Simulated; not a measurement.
wurtzite CdS, (10-10) cell, strained to GaAs (held in plane at the lattice of wurtzite GaAs, not its usual zinc-blende phase): strain -3.48 and -2.27 % in plane, +3.10 % along the normal after relaxing.

```yaml
crystal:
  lattice:
    - [4.05029, 0.00000, 0.00000]
    - [0.00000, 6.67414, 0.00000]
    - [0.00000, 0.00000, 7.49302]
  atoms:
    - { symbol: Cd, position: [0.00000, 0.99733, 0.99990] }
    - { symbol: S, position: [0.00000, 0.37867, 0.99068] }
    - { symbol: Cd, position: [0.50000, 0.49733, 0.16677] }
    - { symbol: S, position: [0.50000, 0.87867, 0.17598] }
    - { symbol: Cd, position: [0.50000, 0.99733, 0.49990] }
    - { symbol: S, position: [0.50000, 0.37867, 0.49068] }
    - { symbol: Cd, position: [0.00000, 0.49733, 0.66677] }
    - { symbol: S, position: [0.00000, 0.87867, 0.67598] }
```

Methods: PBE (plane waves to 420 eV, PAW); PBE with spin-orbit coupling (plane waves to 420 eV, PAW); HSE06 (plane waves to 420 eV, PAW). Geometries and values that name no level are of the first. Values not marked SOC have no spin–orbit coupling; PBE gaps are too small against experiment. Its k-point mesh 8×5×4, Fermi–Dirac width 0.01 eV. HSE06 ran on meshes of its own (5×3×3); its edges and gaps are taken over the mesh and over extra points off it, mostly where PBE has its edges.

All levels ran on one geometry.

```json
[
 {"level": "PBE", "mesh": "8×5×4", "gap (eV)": "1.07", "valence edge over the mean potential (eV)": "1.21", "conduction edge (eV)": "2.28"},
 {"level": "HSE06", "mesh": "5×3×3", "gap (eV)": "2.09", "valence edge over the mean potential (eV)": "0.56", "conduction edge (eV)": "2.65"},
 {"level": "PBE+SOC", "mesh": "8×5×4", "gap (eV)": "1.07", "valence edge over the mean potential (eV)": "1.21", "conduction edge (eV)": "2.28"}
]
```
